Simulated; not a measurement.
**Converging the plane-wave cutoff: SnO₂ (Cmm2, 6 atoms in the cell)**

```xyz
6
Lattice="4.7258 0.0000 0.0000 0.0000 4.7258 0.0000 0.0000 0.0000 3.1804" Properties=species:S:1:pos:R:3 pbc="T T T"
Sn     0.0000     0.0000     0.0500
Sn     2.3629     2.3629     1.5902
O      1.4508     1.4508     0.0000
O      3.8137     0.9121     1.5902
O      0.9121     3.8137     1.5902
O      3.2750     3.2750     0.0000
```

Computed with PBE, PAW files (plane waves).

Base settings: basis.ecutwfc = 420 eV; kpoints.mp_grid.grid = 5 5 8; hamiltonian.xc = pbe; hamiltonian.pseudopotentials = {kind: paw} (the program's default PAW files); scf.occupations.method = fermi_dirac; scf.occupations.width = 0.01 eV.

The second cell is the first with its lattice scaled by 0.98.

The mesh stays at the base's, so the ladder's end is converged at best in this setting alone.

The first pressure column holds the program's estimate of the finite-basis (Pulay) stress, which hides part of the cutoff error; the other is without it.

Only quantities that move along the ladder and can be compared are tabulated.

The count of work is k-points × plane waves × bands × iterations; it is no time. 

The starting cell has typed, rounded lattice constants, without a prior relaxation at this level. Its lattice was rescaled by up to half a per cent. One atom was moved a little off its site on purpose. In the base run, with a pressure of about 13 GPa the cell is away from its equilibrium volume at this level. In the base run, forces exceed 1 eV/Å.

| basis.ecutwfc | free energy less the last step's (meV/atom) | energy of the compressed cell less the first (meV/atom) | pressure (GPa) | pressure without the Pulay estimate (GPa) | largest difference of a force vector from the last step's (eV/Å) | count of work / last |
|---|---|---|---|---|---|---|
| 145 eV | 25352.86 | -157.75 | -2.08 | -947.42 | 1.374 | 0.053 |
| 170 eV | 12282.15 | 145.17 | 41.27 | -522.82 | 1.352 | 0.060 |
| 190 eV | 6584.36 | 287.63 | 49.03 | -311.69 | 0.260 | 0.074 |
| 210 eV | 3481.75 | 163.33 | 27.22 | -181.20 | 0.495 | 0.082 |
| 230 eV | 1870.47 | 119.77 | 15.09 | -103.77 | 0.413 | 0.11 |
| 250 eV | 1024.43 | 86.11 | 10.64 | -57.83 | 0.199 | 0.12 |
| 295 eV | 265.20 | 85.34 | 12.23 | -9.88 | 0.044 | 0.14 |
| 335 eV | 70.66 | 89.76 | 12.80 | 5.38 | 0.022 | 0.17 |
| 380 eV | 13.19 | 90.41 | 12.88 | 11.11 | 0.001 | 0.23 |
| 420 eV | 2.88 | 90.40 | 12.89 | 12.52 | 0.002 | 0.27 |
| 460 eV | 1.22 | 90.43 | 12.90 | 12.85 | 0.001 | 0.31 |
| 505 eV | 1.01 | 90.41 | 12.89 | 12.88 | 0.001 | 0.35 |
| 565 eV | 0.74 | 90.36 | 12.88 | 12.86 | 0.000 | 0.41 |
| 630 eV | 0.50 | 90.34 | 12.88 | 12.87 | 0.000 | 0.49 |
| 735 eV | 0.34 | 90.32 | 12.88 | 12.87 | 0.000 | 0.63 |
| 840 eV | 0.16 | 90.31 | 12.88 | 12.86 | 0.000 | 0.76 |
| 1010 eV | 0.00 | 90.30 | 12.87 | 12.87 | 0.000 | 1.0 |

Coarsest basis.ecutwfc that holds the pressure without the Pulay estimate within 0.2 GPa of the last step, with all finer ones: 460 eV, at 0.31 of the last step's count of work; the step before is off by 0.35 GPa.

Coarsest basis.ecutwfc that holds the energy of the compressed cell less the first within 0.5 meV/atom of the last step, with all finer ones: 380 eV, at 0.23 of the last step's count of work; the step before is off by 0.54 meV/atom.

Coarsest basis.ecutwfc that holds the pressure within 0.1 GPa of the last step, with all finer ones: 335 eV, at 0.17 of the last step's count of work; the step before is off by 0.65 GPa.

The energy difference between the two cells stays within 1 meV/atom of the last step's from 335 eV on, the total only from 565 eV on: much of the error is common to both cells and cancels.

At the lowest cutoff the pressure without the Pulay estimate lies 960 GPa under the last step's, the usual sign of Pulay stress in an incomplete plane-wave basis.

Keys are those of the program.
